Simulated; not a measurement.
A self-consistent single point of LaCu (Pm, 8 atoms in the cell) with the unnamed code.

Level of theory: PBEsol, default PAW files made with PBE (plane waves; the unnamed code).

```
LaCu
1.0
    7.55284     0.00000     0.00000
    0.00000     4.60795     0.00000
    0.00000     0.00000     5.60478
La Cu
4 4
Direct
  0.67608   0.25000   0.40322
  0.32392   0.75000   0.60570
  0.82392   0.75000   0.89430
  0.17608   0.25000   0.10570
  0.53201   0.25000   0.89602
  0.46799   0.75000   0.10398
  0.96799   0.75000   0.39602
  0.03201   0.25000   0.60398
```

Reference input (self-consistent single point, DFT, PBEsol, plane waves, default PAW files made with PBE): basis.ecutwfc = 420 eV; kpoints.mp_grid.grid = 3 5 4; hamiltonian.xc = pbesol; hamiltonian.pseudopotentials = {kind: paw} (the program's default PAW files); scf.occupations.method = gaussian; scf.occupations.width = 0.1 eV. This run's input differs from it in these lines:

Unnamed-code input:
```diff
@@ -18,3 +18,3 @@
 kpoints:
-  mp_grid: { grid: [3, 5, 4] }
+  mp_grid: { grid: [6, 9, 7] }
 hamiltonian:
@@ -23,3 +23,3 @@
 scf:
-  occupations: { method: gaussian, width: 0.1 }
+  occupations: { method: tetrahedron }
 output:
```

Output (repeated stretches shortened):

```
SCF iter   1: F=—  HF=-51001.219721 eV  |F-HF|=—  |Δ(HF+E_count)|=         —  Δρ=1.15e-2  dr2=1.55e-1  ethr=1.77e-3  ⟨swp⟩=8.2  Hψ=37285  notcnv=0  defer=46
all-band conjugate gradients solve this SCF's bands
preconditioner: auto → Kerker (q_TF=auto, 2.516 Å⁻¹)
SCF iter   2: F=—  HF=-51001.239607 eV  |F-HF|=—  |Δ(HF+E_count)|=   1.99e-2  Δρ=1.26e-2  dr2=2.15e-1  ethr=1.30e-4  ⟨swp⟩=3.0  Hψ=17062  notcnv=0  defer=599
SCF iter   3: F=—  HF=-51001.199338 eV  |F-HF|=—  |Δ(HF+E_count)|=   4.03e-2  Δρ=2.12e-3  dr2=7.20e-3  ethr=1.30e-4  ⟨swp⟩=3.0  Hψ=11541  notcnv=0  defer=599
   [... lines left out ...]
SCF iter  10: F=—  HF=-51001.198440 eV  |F-HF|=—  |Δ(HF+E_count)|=   5.76e-7  Δρ=1.29e-5  dr2=2.10e-7  ethr=7.86e-10  ⟨swp⟩=2.0  Hψ=11644  notcnv=0  defer=595
SCF iter  11: F=-51001.198440 eV  HF=-51001.198440 eV  |F-HF|=2.36e-8  |Δ(HF+E_count)|=   4.08e-7  Δρ=3.92e-6  dr2=1.97e-8  ethr=8.33e-11  ⟨swp⟩=10.3  Hψ=34421  notcnv=0
the band table was not solved further: it holds the bands as the self-consistency loop left them (on a frozen-density pass, as that pass's own solve left …
SCF 1 converged in 11 iterations: F = -51001.198440 eV  dr2 = 1.97e-8
Stability not checked (fill_not_monotonic)
Free energy (F): -51001.198440 eV
Internal energy: -51001.198100 eV  (E = F + TS)
E sigma→0 (E₀):  -51001.198440 eV
Entropy (-TS):   -0.000340 eV (-0.042 meV/atom)
Fermi energy:    12.333400 eV
--- Forces (eV/Å), atoms counted from 1 ---
  atom   1  La     0.02064568     0.00000000    -0.20255960
  atom   2  La    -0.05737391     0.00000000    -0.00784509
  atom   3  La    -0.05905730     0.00000000     0.07412062
  atom   4  La     0.06405152     0.00000000     0.00285851
   [... lines left out ...]
  atom   8  Cu     0.02733317     0.00000000     0.00371276
--- Stress (GPa, compression-positive) ---
       -2.090276       0.000000       0.023158
        0.000000      -2.378900       0.000000
        0.023158       0.000000      -1.883023
  P = ⅓ Tr σ = -2.1174 GPa (-21.174 kbar)
  The stress holds the Pulay correction. Without it, at fixed plane waves, as pw.x and ABINIT print it: P = -2.1370 GPa
```

The run converged in 11 iterations. Against the reference run the free energy stays essentially unchanged (within 1 meV/atom), the pressure stays near -2.12 GPa while the yy stress (positive for compression) goes from -2.76 to -2.38 GPa and the largest force goes from 0.250 to 0.204 eV/Å. The k-mesh and the occupation method changed together, so these shifts can't be put down to the mesh alone. In a metal, forces and stress under tetrahedron occupations also need not agree with the slope of the energy; a smearing scheme is the safer choice for them.

The starting cell comes from a database of computed structures (which also holds hypothetical and non-ambient phases and stackings), without a prior relaxation at this level. Its lattice was rescaled by up to half a per cent. One atom was moved a little off its site on purpose. Spin polarisation is off. The unnamed code's pressure includes its estimate of the finite-basis (Pulay) stress.

Cost on one core of a shared machine: roughly 3 min.
